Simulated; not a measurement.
Relaxation of cell and atoms of PtS2 (P-3m1, 3 atoms in the cell) at several settings

```yaml
crystal:
  lattice:
    - [3.47457, 0.00000, 0.00000]
    - [-1.73729, 3.00907, 0.00000]
    - [0.00000, 0.00000, 5.48009]
  atoms:
    - { symbol: Pt, position: [0.00000, 0.00000, 0.00000] }
    - { symbol: S, position: [0.66667, 0.33333, 0.77966] }
    - { symbol: S, position: [0.33333, 0.66667, 0.22034] }
```

Base: PBE, PAW files. Its settings: basis.ecutwfc = 420 eV; kpoints.mp_grid.grid = 7 7 4; hamiltonian.xc = pbe; hamiltonian.pseudopotentials = {kind: paw} (the program's default PAW files); scf.occupations.method = fermi_dirac; scf.occupations.width = 0.01 eV. Starting volume 19.10 Å³ per atom.

Each line gives the change from the base single point and the result:

- relax: default → cell and atoms; relax.cell.p_target: default → 5 GPa: pressure 4.99 GPa; largest force (vector length) 0.002 eV/Å; final cell a = b = 3.581 Å, c = 4.616 Å, α = β = 90.00°, γ = 120.00°; final volume per atom 17.09 Å³; relaxation steps 7; free energy against the base single point -5.6 meV/atom.
- relax: default → cell and atoms: pressure 0.00 GPa; final cell a = b = 3.5768 Å, c = 6.4546 Å, α = β = 90.00°, γ = 120.00°; final volume per atom 23.84 Å³; relaxation steps 13; free energy against the base single point -61.5 meV/atom.

The starting cell comes from a database of computed structures (which also holds hypothetical and non-ambient phases and stackings), without a prior relaxation at this level. Its lattice was rescaled by a random factor within 2.5 % of one. In the base run, forces exceed 1 eV/Å. The program's pressure includes its estimate of the finite-basis (Pulay) stress. PtS2 is a layered crystal, and PBE was run without a dispersion correction. It therefore hardly binds the layers, and c at zero pressure comes out far too long. The large drop in c and volume at 5 GPa is overstated for the same reason.

Left out of this page: 1 run of the series failed or unconverged.

Keys are those of the program.
